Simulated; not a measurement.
Functionals compared on H on the unreconstructed (0001) surface of hcp Sc, one in a 2x2 cell, started at the site 'top Sc', in the program (plane waves, PAW). The structure was relaxed with PBE; the other rows are single points on it, each with its references at the same level. Adsorption energies are per H atom, against the clean slab and half an H2 molecule; negative means bound. Cutoff 420 eV (500 eV for r2SCAN).

Set-up: 17 atoms, 7.6 Å thick at the start under the adsorbate (thin: gaps and levels are the slab's own); mesh 5x5x1; 0.1 eV smearing; dipole correction on; 8 atoms held, the rest relaxed; held to the start's symmetry, which keeps H atop Sc, so other sites such as the hollows may lie lower; no spin, no spin-orbit, no U, no dispersion correction.

```tsv
functional	adsorption energy (eV)	work function of the top face (eV)	change of the work function (eV)	rough cost of the single point
PBE	0.07	4.17	0.59	–
RPBE	0.13	4.04	0.56	around 70 core-seconds (rough)
r2SCAN	-0.02	4.12	0.47	roughly 2.0 core-minutes
```

The program is a first-principles code.
